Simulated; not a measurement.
BGeCN (model structure, started from the AlSiCN type, P3m1, No. 156, 4 atoms in the cell) was calculated with dielectric-dependent PBEsol hybrid (plane waves, PAW).

Settings: plane-wave cutoff 460 eV, 9×9×6 k mesh (along the axes of the cell as run), Fermi–Dirac smearing 0.01 eV, exact-exchange fraction 0.153 as found, scalar-relativistic PAW data made under PBE.

Cell (relaxed with PBE-D3(BJ)):

Space group P3m1 (No. 156); a = b = 2.956 Å, c = 4.794 Å, α = β = 90.00°, γ = 120.00°

```
atom  site  symmetry       x       y       z
----  ----  --------  ------  ------  ------
B       1b       3m.  0.3333  0.6667  0.4882
Ge      1c       3m.  0.6667  0.3333  0.0030
C       1b       3m.  0.3333  0.6667  0.1573
N       1c       3m.  0.6667  0.3333  0.6015
```

Q: Give the computed band gap and smallest direct gap on the k points sampled.

A: 
- band gap = 3.06 eV (indirect)
- smallest direct gap on the k points sampled = 3.41 eV

Note: the relaxation could raise the start's symmetry but not lower it, so the cell can be a saddle point; cell and atoms aren't relaxed at this level (largest force component 0.34 eV/Å, pressure -4.5 GPa).

Spin–orbit coupling is not included.

Static lattice: no zero-point or thermal effects.

A model structure was made by putting elements into a prototype or built by hand; it is no filed structure, need not be a known phase, and can be a saddle point held by its symmetry.
